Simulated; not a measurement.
Base system: PbTiO$_{3}$ in the cubic perovskite structure (space group Pm-3m, No. 221; a = 3.919 Å).

Structures relaxed with PBEsol, scalar-relativistic without spin-orbit coupling.

Base:

Simulated powder pattern, Cu Kα1, λ = 1.54056 Å (kinematic, ideal powder, no thermal factors, no anomalous dispersion; the 8 strongest lines at most, above 2 %, up to 2θ = 90°):

```json
[
 {"2θ (°)": "22.67", "I/Imax (%)": "40", "hkl": "(100)"},
 {"2θ (°)": "32.28", "I/Imax (%)": "100", "hkl": "(110)"},
 {"2θ (°)": "39.80", "I/Imax (%)": "29", "hkl": "(111)"},
 {"2θ (°)": "46.29", "I/Imax (%)": "30", "hkl": "(200)"},
 {"2θ (°)": "52.14", "I/Imax (%)": "21", "hkl": "(210)"},
 {"2θ (°)": "57.56", "I/Imax (%)": "40", "hkl": "(211)"},
 {"2θ (°)": "67.54", "I/Imax (%)": "18", "hkl": "(220)"},
 {"2θ (°)": "76.85", "I/Imax (%)": "18", "hkl": "(310)"}
]
```

It is then changed as follows: a fraction x = 0.5 of the Pb sites is given to C, ordered in a cell of 10 atoms (starting symmetry P4/mmm) and fully relaxed.

Starting cell:

```xyz
10
Lattice="-3.8543 0.0000 0.0000 0.0000 -3.8543 0.0000 0.0000 0.0000 7.7087" Properties=species:S:1:pos:R:3 pbc="T T T"
Pb     0.0000     0.0000     0.0000
C      0.0000     0.0000     3.8543
Ti    -1.9272    -1.9272     1.9272
Ti    -1.9272    -1.9272     5.7815
O      0.0000    -1.9272     1.9272
O      0.0000    -1.9272     5.7815
O     -1.9272    -1.9272     0.0000
O     -1.9272    -1.9272     3.8543
O     -1.9272     0.0000     1.9272
O     -1.9272     0.0000     5.7815
```

After the change:

Simulated powder pattern, Cu Kα1, λ = 1.54056 Å (kinematic, ideal powder, no thermal factors, no anomalous dispersion; the 8 strongest lines at most, above 2 %, up to 2θ = 90°):

```json
[
 {"2θ (°)": "11.52", "d (Å)": "7.675", "I/Imax (%)": "100", "hkl": "(001)"},
 {"2θ (°)": "25.81", "d (Å)": "3.449", "I/Imax (%)": "79", "hkl": "(101)"},
 {"2θ (°)": "32.78", "d (Å)": "2.730", "I/Imax (%)": "42", "hkl": "(110)"},
 {"2θ (°)": "32.88", "d (Å)": "2.722", "I/Imax (%)": "83", "hkl": "(102)"},
 {"2θ (°)": "34.86", "d (Å)": "2.572", "I/Imax (%)": "34", "hkl": "(111)"},
 {"2θ (°)": "40.52", "d (Å)": "2.224", "I/Imax (%)": "29", "hkl": "(112)"},
 {"2θ (°)": "47.04", "d (Å)": "1.930", "I/Imax (%)": "32", "hkl": "(200)"},
 {"2θ (°)": "58.58", "d (Å)": "1.574", "I/Imax (%)": "32", "hkl": "(212)"}
]
```

The indices refer to each structure's own conventional cell; one index is shown for lines that coincide. The space group is now P4/mmm (No. 123).

These are small ordered cells, not random alloys; other orderings at the same x differ. Whether these cells are dynamically stable was not tested. All final runs are without spin polarisation. Many cubic perovskites are stable only at high temperature; tilts and polar distortions were not tested. This is not the structure that PbTiO3 has at room temperature and ambient pressure.
